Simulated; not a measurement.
The parent structure is In₂O₃ (space group P-3m1, No. 164; a = 3.4191 Å, c = 6.0937 Å; a hypothetical phase, not in the database extracts checked).

The change: cell and atoms relaxed at a pressure of 1.5 GPa.

Levels (PAW): PBEsol (420 eV, scalar-relativistic without spin-orbit coupling); PBEsol+SOC (420 eV, noncollinear with spin-orbit coupling).

The geometry is relaxed with PBEsol.

| Item | Value |
|---|---|
| PBEsol gap character | indirect, L → Γ |
| PBEsol pressure | 1.50 GPa |
| PBEsol band gap | 0.74 eV |
| PBEsol electron mass | 0.098 mₑ along c, 0.15 mₑ across (at Γ) |

With PBEsol+SOC at the same geometry, the gap character remains indirect, L → Γ; the pressure shrinks from 1.50 GPa to 1.43 GPa; the band gap is still 0.74 eV; the electron mass remains 0.098 mₑ along c, 0.15 mₑ across (at Γ).

Single points use the geometry relaxed with PBEsol. The spin-orbit shifts are approximate. Load acts through the strain it causes; cell and atoms are relaxed under it. Effective masses come from finite differences of ±0.01 Å⁻¹. Stability against distortions was not tested. The base started in P3m1 and relaxed to P-3m1 at this level.
